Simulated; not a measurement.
## Response to strain in MgS

Take MgS in the rock salt structure (space group Fm-3m, No. 225; a = 5.2030 Å) as the base. Axes: x, y, z lie along the cube axes.

Strains are applied to the cell and any free atomic positions relax; under biaxial strain the out-of-plane vector relaxes too.

Calculations: r2SCAN (plane waves to 500 eV, PAW, scalar-relativistic without spin-orbit coupling).

Candidates:
(a) biaxial strain −1.25 %, plane normal [111], relaxed out of plane
(b) biaxial strain −1.67 %, plane normal [111], relaxed out of plane
(c) biaxial strain −2.50 %, plane normal [111], relaxed out of plane

Notes on the quantities. energy relative to the base: free energy F.

### Question
Estimate the energy of each relative to the base, in meV/atom.

### Answer
(a) biaxial strain −1.25 %, plane normal [111], relaxed out of plane (+3.2 meV/atom), (b) biaxial strain −1.67 %, plane normal [111], relaxed out of plane (+5.7 meV/atom), (c) biaxial strain −2.50 %, plane normal [111], relaxed out of plane (+13 meV/atom)

Whether these cells are dynamically stable was not tested.

The program is a first-principles code.
